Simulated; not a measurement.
**Mg2Ge: energy against strain**

Mg2Ge (antifluorite, Fm-3m, 22.064 Å³/atom at rest) under an equal strain ε in the (111) plane with the normal axis free, as in a coherent film. PBE in a plane-wave DFT program (PAW, default set), 420 eV, 9×9×9 Γ-centred mesh, Fermi-Dirac smearing 0.05 eV; ions are relaxed within the symmetry of each cell.

Here s stands for strain and y for E less E0.

| strain (%) | E less E0 (meV/atom) |
|---|---|
| -1.25 | 2.64 |
| -0.83 | 1.16 |
| -0.42 | 0.29 |
| 0.00 | 0.00 |
| 0.42 | 0.28 |
| 0.83 | 1.09 |
| 1.25 | 2.46 |
| 2.50 | ? |

Q: Fit y against s with a parabola, and predict the withheld value at s = 2.50.

A: Least squares gives y = -0.001 - 0.0592·s + 1.6332·s². Residuals (row less fit): 0.015, -0.013, -0.022, 0.001, 0.018, 0.015, -0.017; standard error 0.021 (degrees of freedom: 4). Twice the quadratic coefficient over the volume, 2 × 1.6332 meV × 10⁴ × 0.1602 / 22.064 Å³, is twice the biaxial elastic modulus of this plane = 237 ± 1.9 GPa. At the withheld row, y = -0.001 - 0.0592 × 2.50 + 1.6332 × 2.50² = 10.059 meV/atom. The calculation gives 9.48 meV/atom, 0.579 meV/atom below the prediction (6.1 % of the range of y in the table). The row lies outside the fitted rows, so this is an extrapolation. From the scatter of the fitted rows alone, a prediction at this place has a standard error of 0.079 meV/atom, so the miss is 7.3 times that.

One order more, fitted to all 13 runs of the series, follows each within 0.01, so the miss is the next term of a smooth law. This level leaves no gap over 0.05 eV at strain 2.50, where the mesh may be coarse. Rows are the converged runs of the series near zero and its far end; series whose fitted rows scatter by over a few per cent of the range, as at a crossing or softening among them, aren't shown in this form. Most that stay on the fit to the last digits aren't either.
